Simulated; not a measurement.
Start from PbSe in the rock salt structure (space group Fm-3m, No. 225; a = 6.218 Å). Axes: x, y, z lie along the cube axes.

The values are results of PBE, no SOC, not measurements.

Base values:

- Valley order: L along ⟨111⟩ 0.43 eV; a point along ⟨110⟩, about 0.6 Å⁻¹ from Γ 1.22 eV
- Pressure: -0.01 GPa

It is then changed as follows: the cell is compressed by 2.50 % along z with no lateral relaxation; the atoms relax in the strained cell.

Problem. Predict the new valley order and pressure.

Solution. The valley order (the lowest conduction-band minima on the path, energy above the VBM, named in the base's zone) goes from L along ⟨111⟩ 0.43 eV; a point along ⟨110⟩, about 0.6 Å⁻¹ from Γ 1.22 eV to L along [1-11] 0.34 eV; a point along [1-10], about 0.6 Å⁻¹ from Γ 1.16 eV; the pressure (mean of the normal stresses, compression positive) increases by 1.34 GPa (-0.01 GPa → 1.33 GPa).

With Pb present, leaving out spin-orbit coupling can change the band edges. The levels and masses belong to the bands next to the band gap. Stability against distortions was not tested.
